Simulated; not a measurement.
Si, pressure series

The parent structure is Si (space group Ia-3, No. 206).

```xyz
8
Lattice="-3.3292 3.3292 3.3292 3.3292 -3.3292 3.3292 3.3292 3.3292 -3.3292" Properties=species:S:1:pos:R:3 pbc="T T T"
Si     0.6757     0.6757     0.6757
Si    -0.6757     2.6535     0.6757
Si     0.6757    -0.6757     2.6535
Si     2.6535     0.6757    -0.6757
Si     2.6535     2.6535     2.6535
Si     0.6757     4.0048    -0.6757
Si    -0.6757     0.6757     4.0048
Si     4.0048    -0.6757     0.6757
```

Cell and atoms are relaxed at each pressure.

The values are results of plane-wave PAW DFT at the PBE level (unnamed code 420 eV), no spin-orbit coupling, earlier PAW set, not measurements.

Notes on the quantities. enthalpy: H = E + PV relative to the base's energy.

| case | lattice parameter a | enthalpy |
|---|---|---|
| base | 6.658 Å | – |
| pressure −2 GPa | 6.714 Å | -0.23 eV/atom |
| pressure −1 GPa | 6.685 Å | -0.12 eV/atom |
| pressure 0.3 GPa | 6.651 Å | +0.03 eV/atom |
| pressure 0.7 GPa | 6.640 Å | +0.08 eV/atom |
| pressure 1.5 GPa | 6.620 Å | +0.17 eV/atom |
| pressure 3 GPa | 6.585 Å | +0.34 eV/atom |
| pressure 5 GPa | 6.542 Å | +0.56 eV/atom |
| pressure 7.5 GPa | 6.493 Å | +0.83 eV/atom |
| pressure 10 GPa | 6.448 Å | +1.09 eV/atom |

Load acts through the strain it causes; cell and atoms are relaxed under it. No phonon test of stability was made. No other phases were tried under pressure. This is not the structure that Si has at room temperature and ambient pressure.
